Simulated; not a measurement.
Input:

```
AlAs
1.0
   -0.01193     2.82662     2.84919
    2.82662    -0.01193     2.84919
    2.81468     2.81468     0.00000
Al As
1 1
Cartesian
  0.00000   0.00000   0.00345
  4.22203   4.22203   4.27033
```

Computed with r2SCAN with spin-orbit coupling, rigid bands (plane waves, PAW). Condition of this run: uniaxial stress along [110] of 1 GPa (compression positive) (the target of the relaxation). Cell: cell and atoms relaxed with r2SCAN, then loaded as said.

What conductivity effective mass do dilute electrons have at 300 K?

0.37 (x), 0.37 (y), 0.28 (z) mₑ.

What conductivity effective mass do dilute holes have at 300 K?

0.49 (x), 0.49 (y), 0.62 (z) mₑ, from the diagonal of the conductivity tensor. The equal x and y values hide the main effect of the stress: the tensor also has a large positive xy element, so holes are much lighter along [110] than along [1-10].

And the band gap?

1.67 eV at this level; semilocal functionals usually fall short of the measured gap.

Rigid bands, one relaxation time for all states, no polarons.
